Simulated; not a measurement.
A structure of TaS2-1T on SnS2 (a run towards one local minimum of the spacing) (SnS2 octahedral (1T); the planes next to the gap being S below and S above; layers strained to one cell) off equilibrium:

```yaml
crystal:
  lattice:
    - [9.69479, 0.00000, 0.00000]
    - [-4.84740, 8.39594, 0.00000]
    - [0.00000, 0.00000, 26.87700]
  atoms:
    - { symbol: S, position: [0.23810, 0.04762, 0.33486] }
    - { symbol: S, position: [0.38095, 0.47619, 0.33486] }
    - { symbol: S, position: [0.52381, 0.90476, 0.33486] }
    - { symbol: S, position: [0.66667, 0.33333, 0.33486] }
    - { symbol: S, position: [0.80952, 0.76190, 0.33486] }
    - { symbol: S, position: [0.95238, 0.19048, 0.33486] }
    - { symbol: S, position: [0.09524, 0.61905, 0.33486] }
    - { symbol: Sn, position: [0.00000, 0.00000, 0.38992] }
    - { symbol: Sn, position: [0.14286, 0.42857, 0.38992] }
    - { symbol: Sn, position: [0.28571, 0.85714, 0.38992] }
    - { symbol: Sn, position: [0.42857, 0.28571, 0.38992] }
    - { symbol: Sn, position: [0.57143, 0.71429, 0.38992] }
    - { symbol: Sn, position: [0.71429, 0.14286, 0.38992] }
    - { symbol: Sn, position: [0.85714, 0.57143, 0.38992] }
    - { symbol: S, position: [0.19048, 0.23809, 0.44499] }
    - { symbol: S, position: [0.33333, 0.66667, 0.44499] }
    - { symbol: S, position: [0.47619, 0.09524, 0.44499] }
    - { symbol: S, position: [0.61905, 0.52381, 0.44499] }
    - { symbol: S, position: [0.76190, 0.95238, 0.44499] }
    - { symbol: S, position: [0.90476, 0.38095, 0.44499] }
    - { symbol: S, position: [0.04762, 0.80952, 0.44499] }
    - { symbol: S, position: [0.88889, 0.11111, 0.56033] }
    - { symbol: S, position: [0.88889, 0.44444, 0.56033] }
    - { symbol: S, position: [0.88889, 0.77778, 0.56033] }
    - { symbol: S, position: [0.22222, 0.11111, 0.56033] }
    - { symbol: S, position: [0.22222, 0.44444, 0.56033] }
    - { symbol: S, position: [0.22222, 0.77778, 0.56033] }
    - { symbol: S, position: [0.55556, 0.11111, 0.56033] }
    - { symbol: S, position: [0.55556, 0.44444, 0.56033] }
    - { symbol: S, position: [0.55556, 0.77778, 0.56033] }
    - { symbol: Ta, position: [0.11111, 0.22222, 0.61274] }
    - { symbol: Ta, position: [0.11111, 0.55556, 0.61274] }
    - { symbol: Ta, position: [0.11111, 0.88889, 0.61274] }
    - { symbol: Ta, position: [0.44444, 0.22222, 0.61274] }
    - { symbol: Ta, position: [0.44444, 0.55556, 0.61274] }
    - { symbol: Ta, position: [0.44444, 0.88889, 0.61274] }
    - { symbol: Ta, position: [0.77778, 0.22222, 0.61274] }
    - { symbol: Ta, position: [0.77778, 0.55556, 0.61274] }
    - { symbol: Ta, position: [0.77778, 0.88889, 0.61274] }
    - { symbol: S, position: [0.00000, 0.00000, 0.66515] }
    - { symbol: S, position: [0.00000, 0.33333, 0.66515] }
    - { symbol: S, position: [0.00000, 0.66667, 0.66515] }
    - { symbol: S, position: [0.33333, 0.00000, 0.66515] }
    - { symbol: S, position: [0.33333, 0.33333, 0.66515] }
    - { symbol: S, position: [0.33333, 0.66667, 0.66515] }
    - { symbol: S, position: [0.66667, 0.00000, 0.66515] }
    - { symbol: S, position: [0.66667, 0.33333, 0.66515] }
    - { symbol: S, position: [0.66667, 0.66667, 0.66515] }
```

Method: PBE+D3(BJ) (plane waves to 420 eV, PAW). Spin–orbit coupling is left out; the runs are not spin-polarised. Its k-point mesh 4×4×1, Fermi–Dirac width 0.05 eV. A dipole correction is on.

What forces act on the atoms (eV/Å, in the order given)?


| atom | Fx | Fy | Fz |
|---|---|---|---|
| S1 | -0.010 | 0.006 | -0.037 |
| S2 | 0.014 | 0.003 | -0.016 |
| S3 | -0.010 | 0.011 | -0.016 |
| S4 | 0.000 | 0.000 | -0.019 |
| S5 | 0.011 | 0.006 | -0.037 |
| S6 | 0.000 | -0.012 | -0.037 |
| S7 | -0.004 | -0.014 | -0.016 |
| Sn8 | 0.000 | 0.000 | -0.046 |
| Sn9 | 0.015 | -0.011 | -0.035 |
| Sn10 | -0.017 | -0.007 | -0.035 |
| Sn11 | -0.018 | -0.018 | -0.057 |
| Sn12 | 0.002 | 0.018 | -0.035 |
| Sn13 | 0.025 | -0.007 | -0.057 |
| Sn14 | -0.007 | 0.025 | -0.057 |
| S15 | -0.035 | 0.039 | 0.105 |
| S16 | 0.000 | 0.000 | 0.125 |
| S17 | -0.073 | 0.001 | 0.002 |
| S18 | 0.037 | 0.062 | 0.002 |
| S19 | -0.017 | -0.050 | 0.105 |
| S20 | 0.035 | -0.064 | 0.002 |
| S21 | 0.052 | 0.010 | 0.105 |
| S22 | 0.034 | 0.034 | -3.524 |
| S23 | -0.027 | 0.052 | -3.270 |
| S24 | -0.046 | 0.012 | -3.524 |
| S25 | 0.012 | -0.046 | -3.524 |
| S26 | -0.005 | -0.012 | -3.544 |
| S27 | -0.008 | 0.011 | -3.544 |
| S28 | 0.059 | -0.002 | -3.270 |
| S29 | -0.031 | -0.050 | -3.270 |
| S30 | 0.013 | 0.001 | -3.544 |
| Ta31 | 0.041 | -0.050 | -0.115 |
| Ta32 | -0.033 | -0.020 | -0.167 |
| Ta33 | -0.064 | -0.011 | -0.115 |
| Ta34 | 0.011 | -0.044 | -0.176 |
| Ta35 | 0.034 | -0.019 | -0.167 |
| Ta36 | -0.001 | 0.039 | -0.167 |
| Ta37 | 0.033 | 0.031 | -0.176 |
| Ta38 | -0.043 | 0.013 | -0.176 |
| Ta39 | 0.023 | 0.061 | -0.115 |
| S40 | 0.000 | 0.000 | 3.608 |
| S41 | -0.014 | -0.006 | 3.604 |
| S42 | 0.005 | -0.001 | 3.605 |
| S43 | 0.001 | 0.015 | 3.604 |
| S44 | -0.001 | 0.005 | 3.605 |
| S45 | 0.000 | 0.000 | 3.592 |
| S46 | -0.003 | -0.004 | 3.605 |
| S47 | 0.000 | 0.000 | 3.612 |
| S48 | 0.012 | -0.009 | 3.604 |
